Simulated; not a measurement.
The reference is Mg2Si (space group Fm-3m, No. 225; a = 6.338 Å).

It is then changed as follows: cell and atoms relaxed at a pressure of 15 GPa.

Computed with DFT with r2SCAN, PAW potentials and a 500 eV plane-wave cutoff, no SOC.

Base, band edges from the VBM (valence, conduction): X -2.04, 0.45; W -2.74, 2.97; L -0.74, 1.76; Γ 0.00, 2.50; K -1.70, 1.01; U -1.70, 1.01 eV.

**Question.** Give the band edges at the high-symmetry points of the new zone, measured from its valence-band maximum.

**Answer.** 
```tsv
point	valence edge (eV)	conduction edge (eV)
Γ	0.00	3.14
X	-2.28	0.20
U	-1.90	1.03
K	-1.90	1.03
L	-0.79	2.53
W	-3.18	3.05
```

The gap is 0.20 eV, indirect, Γ → X.

Load acts through the strain it causes; cell and atoms are relaxed under it. Stability against distortions was not tested. No other phases were tried under pressure. A zero or small gap of Mg2Si under pressure 15 GPa can be the functional's error rather than a property of the material.
